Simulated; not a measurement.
Worked calculations on one periodic cell of amorphous Ga₂₈O₄₂: Ga28O42, 70 atoms, volume 925.3 Å³, made by a melt-quench on the CHGNet potential and relaxed with DFT. O atoms were pushed apart under 1.9 Å during the dynamics, to hinder bonds among them. It is a model cell: composition and starting density were chosen by hand, and all elements were melted together. Cycles of charging were run to anneal it. Calculation: PBE, scalar-relativistic without spin-orbit coupling (plane waves to 420 eV, PAW). Sampling: a 2×2×2 Γ-centred mesh; Fermi-Dirac width 0.02 eV; no spin polarisation. Its volume was relaxed, its shape was free, and it stands at a mean pressure of 0.0 GPa with stress components up to 0.1 GPa; the relaxation ran on the zone centre alone. Its density went from a set 4.70 to 4.71 g/cm³. The cell is small and was quenched far faster than a real film, so it is one sample of the glass.

Total energies at the same level (extrapolated to zero smearing): the glass cell -129771.434 eV at 0.0 GPa; beta Ga2O3, relaxed, -18540.1190 eV for 10 atoms.

Problem. How much energy would crystallisation to that phase release at 0 K?

Solution. Per atom: -129771.434/70 − (-18540.1190/10) = -1853.8776 − (-1854.0119) = +0.1343 eV. A formula unit has 5 atoms, so this is 5 × 0.1343 = 0.671 eV, or 65 kJ/mol (1 eV = 96.485 kJ/mol). Read it as an upper bound for a slowly cooled glass; no measured value is set beside it.

Problem. Count formal charges (Ga +3, O -2). What does the count lead one to expect at the Fermi level, and what does the calculation give?

Solution. 28 × (+3) + 42 × (-2) = 0. The charges balance, so the anion-derived valence states can be full and a gap can open. On this mesh the highest filled and lowest empty level lie 1.42 eV apart, the PBE gap of this cell, with a localised state at one edge or both.
